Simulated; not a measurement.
Band offset of SrTiO3/SrZrO3 (001) on KTaO3 by the potential line-up, from a (001) superlattice of 4 unit cells of SrTiO3 and 4 of SrZrO3 (both in the cubic perovskite type), in-plane lattice that of KTaO3; the last plane of SrZrO3 is replaced by that of SrTiO3, so both interfaces are alike; the cell holds Sr8O24Ti5Zr3 (SrZrO3 held in this type, which need not be the stable form; untilted and non-polar, as the cell's symmetry holds it, where a distortion can lie lower). Offsets are the edge of SrZrO3 less that of SrTiO3.

Levels used, each named beside its values: PBE (plane waves to 420 eV, PAW); HSE06 (plane waves to 420 eV, PAW). Geometries and values that name no level are of the first. Spin–orbit coupling is left out; the runs are not spin-polarised; PBE gaps are too small against experiment. Its k-point mesh 6×6×1, Fermi–Dirac width 0.01 eV. HSE06 ran on meshes of its own (5×5×5); its edges and gaps are taken over the mesh and over extra points off it, mostly where PBE has its edges.

| quantity (eV) | SrTiO3 | SrZrO3 |
|---|---|---|
| valence edge over the bulk's mean potential (HSE06) | 4.539 | 4.901 |
| conduction edge over the same (HSE06) | 7.699 | 9.731 |

In the superlattice the mean electrostatic potential energy in SrZrO3 lies -0.481 eV against that in SrTiO3 (PBE).

Q: Work out the offsets and the type of alignment.

A: Valence: 4.901 − (4.539) + (-0.481) = -0.12 eV. Conduction: 9.731 − (7.699) + (-0.481) = +1.55 eV. The junction is type I (straddling).
